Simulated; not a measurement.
The starting structures come from a database of crystals and need not be the phases stable at ambient conditions.

Given:

```yaml
crystal:
  lattice:
    - [2.92639, 0.00000, 0.00000]
    - [0.00000, 2.92639, 0.00000]
    - [0.00000, 0.00000, 2.92639]
  atoms:
    - { symbol: Ti, position: [0.00000, 0.00000, 0.00000] }
    - { symbol: Co, position: [0.50000, 0.50000, 0.50000] }
```

Space group of this cell: Pm-3m, CsCl type. The cell is strained (lattice scaled by 0.98); by PBEsol its mean pressure is 2.5 GPa.

Signs of the converged moments (0: under 0.4 μB), in the order of the atoms: 0 +.

Imposed collinear ferromagnetic reference state, which is not the lowest: by these couplings a long-wave spin spiral lies very slightly lower. Couplings at constrained moments on a 14×14×14 mesh. Fermi-Dirac width 0.1 eV. Tables hold the largest couplings alone.

The couplings belong to E = −Σ(i≠j) J_ij e_i·e_j (unit vectors, each pair twice).

Predict the site moments and the largest exchange couplings from the program with PBEsol.

Moments (μB, in spheres of 0.41 times each site's shortest bond): Co2 0.59.

```json
[
 {"site": "Co2", "partner": "Co2", "distance (Å)": "2.93", "neighbours": "6", "J (meV)": "1.22"},
 {"site": "Co2", "partner": "Co2", "distance (Å)": "4.14", "neighbours": "12", "J (meV)": "0.29"},
 {"site": "Co2", "partner": "Co2", "distance (Å)": "5.07", "neighbours": "8", "J (meV)": "0.11"},
 {"site": "Co2", "partner": "Co2", "distance (Å)": "8.78", "neighbours": "6", "J (meV)": "-0.37"}
]
```
